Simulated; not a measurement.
Zr, alloy series

The parent structure is Zr in the hcp (Mg type) structure (space group P6_3/mmc, No. 194).

```
CELL_PARAMETERS angstrom
      3.23160     0.00000     0.00000
     -1.61580     2.79864     0.00000
      0.00000     0.00000     5.17363
ATOMIC_POSITIONS crystal
  Zr 0.33333 0.66667 0.75000
  Zr 0.66667 0.33333 0.25000
```

The other end (x = 1) is Hf in the hcp (Mg type) structure (space group P6_3/mmc, No. 194): 22.53 Å³/atom, gap zero.

Hf replaces a fraction x of Zr; each row is one arrangement (x, atoms in the cell, starting space group or random), fully relaxed.

Level of theory: DFT with PBE, PAW potentials and a 420 eV plane-wave cutoff, no SOC, earlier PAW set.

```
case                              density  shortest interatomic distance
----------------------------  -----------  -----------------------------
base                           6.47 g/cm³                     6.027 bohr
x(Hf) = 0.375, 8 atoms, Amm2   8.92 g/cm³                     5.977 bohr
x(Hf) = 0.375, 8 atoms, Pmm2   8.92 g/cm³                     (withheld)
x(Hf) = 0.625, 8 atoms, Pm    10.59 g/cm³                     5.886 bohr
x(Hf) = 0.667, 6 atoms, C2/m  10.87 g/cm³                     (withheld)
```

Q: Some entries are withheld; estimate them.

A: 
- x(Hf) = 0.375, 8 atoms, Pmm2, shortest interatomic distance: 5.967 bohr
- x(Hf) = 0.667, 6 atoms, C2/m, shortest interatomic distance: 5.906 bohr

Each cell is one ordered arrangement of few atoms, which overstates ordering effects compared with a random alloy. No phonon test of stability was made. The final runs are not spin-polarised.
